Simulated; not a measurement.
Si (diamond structure, lowered to I4_1/amd by the stress; not the β-tin phase), PBE with spin-orbit coupling, rigid bands: Condition of this run: biaxial stress in (001) of 3.6 GPa (compression positive) (the target of the relaxation). band gap 0.32 eV, N_c = 1.98e19 cm⁻³ and N_v = 1.01e19 cm⁻³ at 300 K, conductivity masses along z (a = (0.00, 2.66, 2.76) Å; b = (2.66, 0.00, 2.76) Å; c = (2.66, 2.66, 0.00) Å) of 0.215 mₑ (electrons) and 0.302 mₑ (holes). Take k_BT = 0.02585 eV.

### Question
Find the intrinsic carrier density and the intrinsic Fermi level.

### Answer
n_i = √(N_c N_v) exp(−E_g/2k_BT) = 1.41e19 × exp(−6.19) = 2.9e16 cm⁻³. The level lies (k_BT/2) ln(N_v/N_c) = -9 meV from mid-gap (positive towards the conduction band). Each 0.1 eV added to the gap lowers n_i by a factor of 6.9.

### Question
What thermal injection velocity √(2k_BT/πm) limits a ballistic channel along the direction named?

### Answer
1.16e7 cm/s for electrons and 9.79e6 cm/s for holes, a ratio of √(m_h/m_e) = 1.19, for dilute carriers.

Rigid, parabolic bands with the computed gap, which PBE makes too small in silicon, so that n_i comes out far too high; masses take one relaxation time for all states. Geometry: cell and atoms relaxed with PBEsol.
